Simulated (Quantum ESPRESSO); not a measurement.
**Several settings converged on PtAl₂ (I4mm, 3 atoms in the cell)**

```
CELL_PARAMETERS angstrom
      0.00000     2.96387     2.96387
      2.96387     0.00000     2.96387
      2.96387     2.96387     0.00000
ATOMIC_POSITIONS crystal
  Al 0.25000 0.25000 0.25000
  Al 0.75000 0.75000 0.75000
  Pt 0.00843 0.00843 0.99157
```

Base method: PBE, PSlibrary ultrasoft (PBE) pseudopotentials (plane waves; Quantum ESPRESSO).

Base settings: ecutwfc = 45 Ry; ecutrho = 450 Ry; occupations = smearing; smearing = gauss; degauss = 0.0073499 Ry; potentials = {Al: Al.pbe-n-rrkjus_psl.1.0.0.UPF, Pt: Pt.pbe-n-rrkjus_psl.1.0.0.UPF}; K_POINTS = automatic 4 4 4 0 0 0; conv_thr = 1e-11 Ry; mixing_beta = 0.3.

The count of work is k-points × plane waves × bands × iterations; it is no time. 

**The cutoff for other potential files**

Level: DFT, PBE, plane waves, PseudoDojo standard norm-conserving (PBE) pseudopotentials.

In this ladder: ecutrho = default; pseudopotentials = {Al: Al.upf, Pt: Pt.upf}.

The second cell is the first with its lattice scaled by 0.98.

The mesh stays at the base's, so the ladder's end is converged at best in this setting alone.

Only quantities that move along the ladder and can be compared are tabulated.

| ecutwfc | free energy less the last step's (meV/atom) | energy of the compressed cell less the first (meV/atom) | pressure (GPa) | count of work / last |
|---|---|---|---|---|
| 38 Ry | 1827.29 | 59.55 | -46.37 | 0.098 |
| 47 Ry | 593.66 | 46.13 | -21.47 | 0.14 |
| 59 Ry | 91.63 | 41.32 | -4.27 | 0.19 |
| 72 Ry | 6.31 | 38.63 | 0.96 | 0.24 |
| 85 Ry | 1.08 | 38.50 | 1.58 | 0.33 |
| 102 Ry | 0.83 | 38.49 | 1.56 | 0.43 |
| 128 Ry | 0.50 | 38.46 | 1.57 | 0.60 |
| 170 Ry | 0.00 | 38.43 | 1.56 | 1.0 |

Coarsest ecutwfc that holds the free energy within 2 meV/atom of the last step, with all finer ones: 85 Ry, at 0.33 of the last step's count of work; the step before is off by 6.3 meV/atom.

Coarsest ecutwfc that holds the energy of the compressed cell less the first within 1 meV/atom of the last step, with all finer ones: 72 Ry, at 0.24 of the last step's count of work; the step before is off by 2.9 meV/atom.

Coarsest ecutwfc that holds the pressure within 1 GPa of the last step, with all finer ones: 72 Ry, at 0.24 of the last step's count of work; the step before is off by 5.8 GPa.

The energy difference between the two cells stays within 1 meV/atom of the last step's from 72 Ry on, the total only from 102 Ry on: much of the error is common to both cells and cancels.

At the lowest cutoff the pressure lies 47.9 GPa under the last step's, the usual sign of Pulay stress in an incomplete plane-wave basis.

**The density cutoff**

The second cell is the first with its lattice scaled by 0.98.

The mesh stays at the base's, so the ladder's end is converged at best in this setting alone.

Only quantities that move along the ladder and can be compared are tabulated.

```tsv
ecutrho	free energy less the last step's (meV/atom)	energy of the compressed cell less the first (meV/atom)	pressure (GPa)
90 Ry	-7.53	42.79	2.77
135 Ry	-1.64	42.50	2.08
180 Ry	-0.11	42.19	2.04
225 Ry	-0.09	42.18	2.04
270 Ry	-0.01	42.17	2.03
360 Ry	0.00	42.17	2.03
450 Ry	-0.01	42.17	2.03
540 Ry	0.00	42.17	2.03
720 Ry	0.00	42.17	2.03
```

Coarsest ecutrho that holds the energy of the compressed cell less the first within 0.5 meV/atom of the last step, with all finer ones: 135 Ry; the step before is off by 0.63 meV/atom.

Coarsest ecutrho that holds the free energy within 2 meV/atom of the last step, with all finer ones: 135 Ry; the step before is off by 7.5 meV/atom.

Coarsest ecutrho that holds the pressure within 0.1 GPa of the last step, with all finer ones: 135 Ry; the step before is off by 0.74 GPa.

The energy difference between the two cells stays within 1 meV/atom of the last step's from 90 Ry on, the total only from 180 Ry on: much of the error is common to both cells and cancels.

On the base run: the starting cell has typed, rounded lattice constants, without a prior relaxation at this level. Its lattice was rescaled by up to half a per cent. One atom was moved a little off its site on purpose. Spin polarisation is off. Without a gap this mesh is coarse (it stands for a supercell whose shortest vector is 17 Å).
